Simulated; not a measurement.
## Ti-slab (2×2) on MoSe2 (√3×√3), started at antiparallel, shifted by (1/3,2/3) (MoSe2 trigonal-prismatic (1H); layers strained to one cell); the local minimum reached from a spacing of 2.9 Å, and another start can end elsewhere

Calculation: PBE+D3(BJ) (plane waves to 420 eV, PAW). Scalar-relativistic, without spin–orbit coupling; the runs are not spin-polarised. Its k-point mesh 9×9×1, Fermi–Dirac width 0.05 eV. A dipole correction is on.

* **gap between facing atomic planes**: 2.22 Å
* **step of the vacuum level across the stack (top less bottom)**: +0.21 eV
* **in-plane strain of Ti-slab against the same thin slab relaxed alone**: -1.3 %
* **interaction energy of the frozen layers**: -138.9 meV/Å²
* **interaction energy without the D3 term at this geometry**: -64.8 meV/Å²
* **work functions of the lower and upper faces**: 4.31 and 4.52 eV
* **estimate of the barrier from a rigid shift of the sheet's edges**: withheld, since binding this strong or this close can mix the sheet's bands with the metal's
* **work function of the free Ti-slab face**: 4.57 eV
* **electron barrier by the Schottky–Mott rule, from the layers frozen as in the stack**: 0.76 eV

```yaml
crystal:
  lattice:
    - [5.68508, 0.00000, 0.00000]
    - [-2.84254, 4.92342, 0.00000]
    - [0.00000, 0.00000, 31.14000]
  atoms:
    - { symbol: Se, position: [0.33108, 0.99974, 0.29951] }
    - { symbol: Se, position: [0.66866, 0.66892, 0.29951] }
    - { symbol: Se, position: [0.00026, 0.33134, 0.29951] }
    - { symbol: Mo, position: [0.33797, 0.33714, 0.35296] }
    - { symbol: Mo, position: [0.66286, 0.00083, 0.35296] }
    - { symbol: Mo, position: [0.99917, 0.66203, 0.35296] }
    - { symbol: Se, position: [0.32762, 0.99952, 0.40904] }
    - { symbol: Se, position: [0.67190, 0.67238, 0.40904] }
    - { symbol: Se, position: [0.00048, 0.32810, 0.40904] }
    - { symbol: Ti, position: [0.00000, 0.00000, 0.48042] }
    - { symbol: Ti, position: [0.00380, 0.50227, 0.48467] }
    - { symbol: Ti, position: [0.49847, 0.99620, 0.48467] }
    - { symbol: Ti, position: [0.49773, 0.50153, 0.48467] }
    - { symbol: Ti, position: [0.84148, 0.16937, 0.55542] }
    - { symbol: Ti, position: [0.83063, 0.67211, 0.55542] }
    - { symbol: Ti, position: [0.32789, 0.15852, 0.55542] }
    - { symbol: Ti, position: [0.33333, 0.66667, 0.55754] }
    - { symbol: Ti, position: [0.00000, 0.00000, 0.63185] }
    - { symbol: Ti, position: [0.00000, 0.50000, 0.63291] }
    - { symbol: Ti, position: [0.50000, 0.00000, 0.63291] }
    - { symbol: Ti, position: [0.50000, 0.50000, 0.63291] }
    - { symbol: Ti, position: [0.83333, 0.16667, 0.70322] }
    - { symbol: Ti, position: [0.83333, 0.66667, 0.70322] }
    - { symbol: Ti, position: [0.33333, 0.16667, 0.70322] }
    - { symbol: Ti, position: [0.33333, 0.66667, 0.70387] }
```
